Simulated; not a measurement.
Effect of Be vacancy, symmetric start on Be

The reference is a 16-atom supercell of Be in the hcp (Mg type) structure (space group P6_3/mmc, No. 194; a = 2.265 Å, c = 3.561 Å) at its relaxed geometry.

It is then changed as follows: a neutral Be vacancy, symmetric start, atoms relaxed at fixed cell.

Calculations: unnamed code, PBE, PAW, cutoff 420 eV, spin-orbit coupling left out. Settings: 9×9×9 k-points, 0.05 eV Fermi–Dirac smearing.

```yaml
pressure: -1.6 GPa (base 0.0 GPa)
energy_gained_by_relaxation: 0.01 eV
largest_displacement_of_a_host_atom_from_its_site_in_the_perfect_cell: 0.04 Å
```

Final structure:

```yaml
crystal:
  lattice:
    - [4.52945, 0.00000, -3.56124]
    - [-2.26472, 3.92262, 0.00000]
    - [4.52945, 0.00000, 3.56124]
  atoms:
    - { symbol: Be, position: [0.70245, 0.82745, 0.45245] }
    - { symbol: Be, position: [0.95917, 0.33297, 0.70917] }
    - { symbol: Be, position: [0.95917, 0.83537, 0.70917] }
    - { symbol: Be, position: [0.20797, 0.33297, 0.95797] }
    - { symbol: Be, position: [0.21351, 0.83851, 0.96351] }
    - { symbol: Be, position: [0.45778, 0.33410, 0.20778] }
    - { symbol: Be, position: [0.45778, 0.83145, 0.20778] }
    - { symbol: Be, position: [0.04049, 0.16689, 0.29243] }
    - { symbol: Be, position: [0.04049, 0.66603, 0.29243] }
    - { symbol: Be, position: [0.29449, 0.16736, 0.54023] }
    - { symbol: Be, position: [0.29122, 0.66664, 0.54206] }
    - { symbol: Be, position: [0.54243, 0.16689, 0.79049] }
    - { symbol: Be, position: [0.54243, 0.66603, 0.79049] }
    - { symbol: Be, position: [0.79023, 0.16736, 0.04449] }
    - { symbol: Be, position: [0.79206, 0.66664, 0.04122] }
```

In so small a cell the defect repeats every few ångströms: this is an ordered compound, not a dilute defect. The defect started on the symmetric site and kept its symmetry, so it may sit on a saddle. The defect cell is not spin-polarised.
